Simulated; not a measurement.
Unnamed-code run on Be2Ag (R3m, 6 atoms in the cell): self-consistent single point.

Method: LDA (PW92), default PAW files made with PBE (plane waves; the unnamed code).

The change in words: lattice scaled by 0.98; kpoints.mp_grid.grid: 9 9 9 → 6 6 6; scf.occupations.width: 0.1 eV → 0.05 eV. Reference geometry:
```
Be2Ag
1.0
    0.00000     3.18048     3.18048
    3.18048     0.00000     3.18048
    3.18048     3.18048     0.00000
Be Ag
4 2
Cartesian
  2.38536   2.38536   3.97560
  2.38536   3.97560   2.38536
  4.00447   4.00447   4.00447
  3.97560   2.38536   2.38536
  1.59024   1.59024   1.59024
  0.00000   0.00000   0.00000
```

Reference input (self-consistent single point, DFT, LDA (PW92), plane waves, default PAW files made with PBE): basis.ecutwfc = 420 eV; kpoints.mp_grid.grid = 9 9 9; hamiltonian.xc = lda; hamiltonian.pseudopotentials = {kind: paw} (the program's default PAW files); scf.occupations.method = fermi_dirac; scf.occupations.width = 0.1 eV. This run's input differs from it in these lines:

Unnamed-code input:
```diff
@@ -3,5 +3,5 @@
   lattice:
-    - [0.00000000, 3.18048300, 3.18048300]
-    - [3.18048300, 0.00000000, 3.18048300]
-    - [3.18048300, 3.18048300, 0.00000000]
+    - [0.00000000, 3.11687300, 3.11687300]
+    - [3.11687300, 0.00000000, 3.11687300]
+    - [3.11687300, 3.11687300, 0.00000000]
   atoms:
@@ -16,3 +16,3 @@
 kpoints:
-  mp_grid: { grid: [9, 9, 9] }
+  mp_grid: { grid: [6, 6, 6] }
 hamiltonian:
@@ -21,3 +21,3 @@
 scf:
-  occupations: { method: fermi_dirac, width: 0.1 }
+  occupations: { method: fermi_dirac, width: 0.05 }
 output:
```

Output (repeated stretches shortened):

```
SCF iter   1: F=—  HF=-15269.449552 eV  |F-HF|=—  |Δ(HF+E_count)|=         —  Δρ=9.90e-3  dr2=4.33e-2  ethr=1.77e-3  ⟨swp⟩=6.8  Hψ=4302  notcnv=0  defer=3
all-band conjugate gradients solve this SCF's bands
preconditioner: auto → Kerker (q_TF=auto, 2.606 Å⁻¹)
SCF iter   2: F=—  HF=-15269.438022 eV  |F-HF|=—  |Δ(HF+E_count)|=   1.15e-2  Δρ=3.11e-3  dr2=2.20e-3  ethr=9.41e-5  ⟨swp⟩=2.0  Hψ=1725  notcnv=0  defer=37
   [... lines left out ...]
SCF iter   4: F=—  HF=-15269.437465 eV  |F-HF|=—  |Δ(HF+E_count)|=   1.48e-4  Δρ=1.60e-4  dr2=2.82e-5  ethr=1.45e-6  ⟨swp⟩=2.1  Hψ=1166  notcnv=0  defer=37
SCF iter   5: F=—  HF=-15269.437448 eV  |F-HF|=—  |Δ(HF+E_count)|=   1.65e-5  Δρ=3.47e-5  dr2=6.36e-7  ethr=6.14e-8  ⟨swp⟩=2.0  Hψ=1353  notcnv=0  defer=37
SCF iter   6: F=—  HF=-15269.437448 eV  |F-HF|=—  |Δ(HF+E_count)|=   1.43e-7  Δρ=1.93e-5  dr2=2.02e-7  ethr=2.17e-10  ⟨swp⟩=7.5  Hψ=3965  notcnv=0
SCF iter   7: F=-15269.437448 eV  HF=-15269.437448 eV  |F-HF|=4.48e-9  |Δ(HF+E_count)|=   4.70e-8  Δρ=4.11e-6  dr2=9.38e-9  ethr=2.17e-10  ⟨swp⟩=4.0  Hψ=2779  notcnv=0
SCF 1 converged in 7 iterations: F = -15269.437448 eV  dr2 = 9.38e-9
Free energy (F): -15269.437448 eV
Internal energy: -15269.427846 eV  (E = F + TS)
E sigma→0 (E₀):  -15269.432647 eV
Entropy (-TS):   -0.009602 eV (-1.600 meV/atom)
Fermi energy:    14.276580 eV
--- Forces (eV/Å), atoms counted from 1 ---
  atom   1  Be     0.10231680     0.10231680     0.04449638
  atom   2  Be     0.10231680     0.04449638     0.10231680
  atom   3  Be    -0.30173235    -0.30173235    -0.30173235
  atom   4  Be     0.04449638     0.10231680     0.10231680
  atom   5  Ag     0.02593487     0.02593487     0.02593487
  atom   6  Ag     0.02667021     0.02667021     0.02667021
--- Stress (GPa, compression-positive) ---
        2.642569       0.033406       0.033406
        0.033406       2.642569       0.033406
        0.033406       0.033406       2.642569
  P = ⅓ Tr σ = 2.6426 GPa (26.426 kbar)
  The stress holds the Pulay correction. Without it, at fixed plane waves, as pw.x and ABINIT print it: P = 2.6183 GPa
```

The run converged in 7 iterations. Against the reference run the free energy drops by 5.1 meV/atom, the pressure goes from -5.75 to 2.64 GPa and the largest force goes from 0.456 to 0.523 eV/Å.

The starting cell comes from a database of computed structures (which also holds hypothetical and non-ambient phases and stackings), without a prior relaxation at this level. Its lattice was rescaled by up to half a per cent. One atom was moved a little off its site on purpose. For this run, on top of that: lattice scaled by 0.98. The unnamed code's pressure includes its estimate of the finite-basis (Pulay) stress.
